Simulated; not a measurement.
# Re3Pd, element substitutions

Consider Re$_{3}$Pd (space group P6_3/mmc, No. 194; a cell from a computed database, its experimental status unchecked).

Space group P6₃/mmc (No. 194); a = 5.4992 Å, b = 5.4992 Å, c = 4.3927 Å, α = 90.00°, β = 90.00°, γ = 120.00°

```csv
atom,site,symmetry,x,y,z
Re,6h,mm2,0.1605,0.3211,0.2500
Pd,2d,-6m2,0.6667,0.3333,0.2500
```

Each row replaces one element on all its sites; cell and atoms are relaxed.

All numbers come from PBEsol, no spin-orbit coupling.

```json
[
 {"case": "base", "density": "19.20 g/cm³", "c/a ratio": "0.799", "shortest interatomic distance": "264.9 pm"},
 {"case": "Re → P", "density": "3.91 g/cm³", "c/a ratio": "0.591", "shortest interatomic distance": "226.5 pm"},
 {"case": "Pd → Te", "density": "17.92 g/cm³", "c/a ratio": "0.759", "shortest interatomic distance": "273.2 pm"},
 {"case": "Pd → Pt", "density": "21.55 g/cm³", "c/a ratio": "0.794", "shortest interatomic distance": "264.4 pm"}
]
```

Stability against distortions was not tested. As relaxed here, PdP3 and Re3Te are hypothetical phases, not in the database extracts checked. For Re3Pt in this form, whether it has been made was not checked. The final runs are not spin-polarised. PdP3 changed shape or symmetry markedly on relaxing and may have left the parent's structure type.
